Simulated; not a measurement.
The reference is InPd in the CsCl type structure (space group Pm-3m, No. 221; relaxed with 0.1 eV smearing).

```
CELL_PARAMETERS angstrom
      3.30629     0.00000     0.00000
      0.00000     3.30629     0.00000
      0.00000     0.00000     3.30629
ATOMIC_POSITIONS crystal
  In 0.50000 0.50000 0.50000
  Pd 0.00000 0.00000 0.00000
```

Cartesian axes are those of the cell as printed.

Computed with PBE/PAW, no spin-orbit coupling.

For the base:

```
Item                             Value
-----------------------------  -------
Shortest interatomic distance  2.863 Å
Pressure                       0.0 GPa
```

One thing is altered: uniaxial strain ε_zz = +2.00 %, all other strain components held at zero, atoms relaxed at fixed cell.

Question: Estimate the effect on the energy relative to the base.

Answer: The energy rises by 2.7 meV/atom.

Question: What happens to the shortest interatomic distance?

Answer: The shortest interatomic distance grows by 0.0192 Å, from 2.863 Å to 2.883 Å.

Question: Predict the new pressure.

Answer: The pressure (mean of the normal stresses, compression positive) goes from zero to -2.1 GPa.

Stability against distortions was not tested. All final runs are without spin polarisation.
